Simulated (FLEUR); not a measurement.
# Convergence study of the basis cutoff for TiAl (P4mm, 2 atoms in the cell)

```
CELL_PARAMETERS angstrom
      2.84415     0.00000     0.00000
      0.00000     2.84415     0.00000
      0.00000     0.00000     4.09035
ATOMIC_POSITIONS crystal
  Ti 0.00000 0.00000 0.01222
  Al 0.50000 0.50000 0.50000
```

Method: PBE, all-electron FLAPW (FLEUR), scalar-relativistic valence.

Base settings: Kmax = 4.1 1/bohr; GmaxXC = 16.4 1/bohr; xcFunctional = pbe; jspins = 1; l_soc = F; mode = hist; fermiSmearingEnergy = 0.00367493 Htr; mesh (inpgen div1-3) = 4 4 3; inpgen gamma flag = true; Gmax = 16.4 1/bohr.

Moved along: Gmax, GmaxXC.

The second cell is the first with its lattice scaled by 0.98.

The mesh stays at the base's, so the ladder's end is converged at best in this setting alone.

Only quantities that move along the ladder and can be compared are tabulated.

Core times come from one kind of shared machine, to one figure; runs under 30 s give none.

The starting cell has typed, rounded lattice constants, without a prior relaxation at this level. Its lattice was rescaled by up to half a per cent. One atom was moved a little off its site on purpose. Spin polarisation is off. Values depend on the basis (sphere radii, cutoffs, local orbitals), which need not be converged.

| Kmax | free energy less the last step's (meV/atom) | energy of the compressed cell less the first (meV/atom) | largest difference of a force vector from the last step's (eV/Å) | core time / last (rough) |
|---|---|---|---|---|
| 2.43 1/bohr | 798.29 | 70.75 | 0.033 | – |
| 2.59 1/bohr | 431.86 | -3.81 | 0.013 | – |
| 2.75 1/bohr | 214.61 | 18.35 | 0.004 | – |
| 2.9 1/bohr | 111.01 | 14.20 | 0.007 | – |
| 3.04 1/bohr | 62.18 | 16.35 | 0.005 | – |
| 3.18 1/bohr | 39.81 | 9.32 | 0.002 | – |
| 3.43 1/bohr | 15.47 | 10.99 | 0.001 | – |
| 3.67 1/bohr | 6.52 | 11.04 | 0.001 | – |
| 3.89 1/bohr | 2.97 | 11.02 | 0.000 | – |
| 4.1 1/bohr | 1.64 | 10.77 | 0.000 | 0.4 |
| 4.3 1/bohr | 0.95 | 10.77 | 0.000 | – |
| 4.49 1/bohr | 0.58 | 10.76 | 0.000 | – |
| 4.76 1/bohr | 0.31 | 10.70 | 0.000 | 0.5 |
| 5.02 1/bohr | 0.15 | 10.67 | 0.000 | 0.5 |
| 5.42 1/bohr | 0.00 | 10.63 | 0.000 | 1 |

Coarsest Kmax that holds the energy of the compressed cell less the first within 2 meV/atom of the last step, with all finer ones: 3.18 1/bohr; the step before is off by 5.7 meV/atom.

Coarsest Kmax that holds the forces within 0.02 eV/Å of the last step, with all finer ones: 2.59 1/bohr; the step before is off by 0.033 eV/Å.

Coarsest Kmax that holds the free energy within 5 meV/atom of the last step, with all finer ones: 3.89 1/bohr; the step before is off by 6.5 meV/atom.

The energy difference between the two cells stays within 1 meV/atom of the last step's from 3.43 1/bohr on, the total only from 4.3 1/bohr on: much of the error is common to both cells and cancels.
